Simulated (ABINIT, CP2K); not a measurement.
A CP2K input for a self-consistent single point of AuZn (P1, 2 atoms in the cell) (DFT PBE, GPW, DZVP-MOLOPT-SR-GTH basis, GTH-PBE potentials (GTH_POTENTIALS)):

```
&GLOBAL
  PROJECT bulk
  RUN_TYPE ENERGY_FORCE
  PRINT_LEVEL MEDIUM
&END GLOBAL
&FORCE_EVAL
  METHOD Quickstep
  STRESS_TENSOR ANALYTICAL
  &DFT
    BASIS_SET_FILE_NAME BASIS_MOLOPT
    POTENTIAL_FILE_NAME GTH_POTENTIALS
    &QS
      METHOD GPW
      EPS_DEFAULT 1E-11
    &END QS
    &MGRID
      CUTOFF 600
      REL_CUTOFF 50
      NGRIDS 5
    &END MGRID
    &SCF
      SCF_GUESS ATOMIC
      EPS_SCF 1E-6
      MAX_SCF 100
      ADDED_MOS 5
      &DIAGONALIZATION
        ALGORITHM STANDARD
      &END DIAGONALIZATION
      &MIXING
        METHOD BROYDEN_MIXING
        ALPHA 0.2
        NBUFFER 10
        BETA 1
      &END MIXING
      &SMEAR ON
        METHOD GAUSSIAN
        SIGMA [eV] 0.2
      &END SMEAR
    &END SCF
    &KPOINTS
      SCHEME MONKHORST-PACK 8 8 8
      GAMMA_CENTERED T
    &END KPOINTS
    &XC
      &XC_FUNCTIONAL PBE
      &END XC_FUNCTIONAL
    &END XC
    &PRINT
      &MO
        EIGENVALUES T
        OCCUPATION_NUMBERS T
        NDIGITS 8
        FILENAME mo
        &EACH
          QS_SCF 0
        &END EACH
        ADD_LAST NUMERIC
      &END MO
      &MULLIKEN ON
      &END MULLIKEN
    &END PRINT
  &END DFT
  &SUBSYS
    &CELL
      A 3.15000000 0.00000000 0.00000000
      B 0.00000000 3.15000000 0.00000000
      C 0.00000000 0.00000000 3.15000000
      PERIODIC XYZ
    &END CELL
    &COORD
      SCALED
      Zn       0.48681200     0.49681900     0.49617400
      Au       0.01318800     0.00318100     0.00382600
    &END COORD
    &KIND Zn
      BASIS_SET DZVP-MOLOPT-SR-GTH
      POTENTIAL GTH-PBE-q12
    &END KIND
    &KIND Au
      BASIS_SET DZVP-MOLOPT-SR-GTH
      POTENTIAL GTH-PBE-q11
    &END KIND
  &END SUBSYS
  &PRINT
    &FORCES ON
    &END FORCES
    &STRESS_TENSOR ON
    &END STRESS_TENSOR
  &END PRINT
&END FORCE_EVAL
```

### Question
Translate this input to ABINIT.

### Answer
One input that does it (others would too):

```
# AuZn, JTH v2.0 PBE PAW
pp_dirpath "./"
pseudos "Zn.GGA_PBE-JTH.xml, Au.GGA_PBE-JTH.xml"
acell 3.1500000000 3.1500000000 3.1500000000 Angstrom
rprim
         1.0000000000    0.0000000000    0.0000000000
         0.0000000000    1.0000000000    0.0000000000
         0.0000000000    0.0000000000    1.0000000000
natom 2
ntypat 2
znucl 30 79
typat 1 2
xred
         0.4868120000    0.4968190000    0.4961740000
         0.0131880000    0.0031810000    0.0038260000
ecut 60 Ry
pawecutdg 120 Ry
pawxcdev 0
occopt 7
tsmear 0.2 eV
nband 17
kptopt 1
ngkpt 8 8 8
nshiftk 1
shiftk 0 0 0
nstep 60
tolvrs 1.0e-11
prtwf 0
prtden 0
enunit 1
```

Basis, cutoffs, solver keys and any potentials are the target program's own. This input uses DFT, PBE, plane waves, PAW (JTH v2.0 PBE PAW).

The starting cell has typed, rounded lattice constants, without a prior relaxation at this level. Its atoms were displaced at random from the sites of space group no. 221.
